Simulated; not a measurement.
How far a parabola holds: energy against volume of cubic perovskite LaAlO₃ (cubic high-temperature phase)

Cubic perovskite LaAlO₃ (cubic high-temperature phase), treated with r²SCAN (PAW). Run with plane-wave cutoff 560 eV, 10×10×10 k mesh, Fermi–Dirac smearing 0.01 eV, scalar-relativistic PAW data made under PBE. The cell has no free parameter but its volume, all volumes share cutoff and mesh, and the runs aren't spin-polarised. Energies are free energies at the run's smearing, counted from the lowest row; static lattice.

```csv
V (Å³/atom),E (meV/atom)
10.209,?
10.426,12.38
10.643,2.99
10.860,0.00
11.077,2.76
11.295,10.71
```

Q: Using a parabola, estimate the missing E at V = 10.209 from the other rows, showing the fit.

A: With u = V - 10.86, the rows have u = -0.43400, -0.21700, 0.00000, 0.21700, 0.43500. Least squares gives E = -0.003 - 1.693·u + 61.168·u². Residuals (row less fit): 0.127, -0.255, 0.003, 0.250, -0.125; standard error 0.282 (degrees of freedom: 2). The fitted curve has its minimum at V = 10.9, where E = -0.01. Its curvature is d²E/dV² = 2 × 61.168 meV/Å⁶, so B = V0·d²E/dV² × 0.1602 = 213 GPa. At the withheld row, u = -0.65100, so E = -0.003 - 1.693 × (-0.65100) + 61.168 × (-0.65100)² = 27.022 meV/atom. The calculation gives 28.85 meV/atom, 1.828 meV/atom above the prediction (6.3 % of the range of E in the table). The row lies outside the fitted rows, so this is an extrapolation. From the scatter of the fitted rows alone, a prediction at this place has a standard error of 0.667 meV/atom, so the miss is 2.7 times that.

The residuals are curvature that a parabola lacks, not noise. A solid that stiffens under compression and softens on expansion lies above the parabola at the compressed end and under it at the expanded end, as this row does. A third-order Birch-Murnaghan fit to the whole scan has B0 = 212 GPa. Only scans are tabulated whose curvature falls smoothly with volume, and where the parabola meets the shown rows within 5 % of their range and misses the end by 0.1 meV or more.

Measured, for comparison: bulk modulus 215 ± 4 GPa (room temperature, no zero-point or thermal correction, cubic phase above 14 GPa, extrapolated to zero pressure; as tabulated in Guennou et al. (2011), arXiv:1105.1276). Computed less measured: bulk modulus -1.4 % (inside the measured uncertainty).

Note: the relaxation could not lower the start's symmetry, so the cell can be a saddle point above a distorted one.

Spin–orbit coupling is not included.
